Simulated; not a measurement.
The parent structure is As in the A7 type structure (space group R-3m, No. 166; a = 3.761 Å, c = 10.734 Å (hexagonal axes); layered).

One thing is altered: the layers are restacked (two layers a cell, second shifted by a/√3 one way, start P-3m1; a/√3 is a third of the long diagonal of a hexagonal layer's cell, and shifts in brackets are in units of the in-plane vectors) and relaxed.

Levels (PAW): r2SCAN+rVV10 (500 eV, no spin-orbit coupling); HSE06+SOC (420 eV, with spin-orbit coupling).

The geometry is relaxed with r2SCAN+rVV10. The layers move far apart in this hypothetical stacking: a = 3.578 Å and c = 10.014 Å for two layers, where the parent's c spans three. The gaps belong to this expanded cell, not to the shift alone.

- r2SCAN+rVV10 band gap = 0.33 eV

With HSE06+SOC at the same geometry, the band gap rises by 0.30 eV (0.33 eV → 0.63 eV); the valence-band top at Γ (three highest Kramers pairs, from the VBM) comes out as 0.00, -1.00, -1.00 eV.

Single points use the geometry relaxed with r2SCAN+rVV10. HSE06 was sampled on its mesh, a few special points and the semilocal edge points, so its gap is an upper bound. The spin-orbit shifts are approximate. Stability against distortions was not tested.
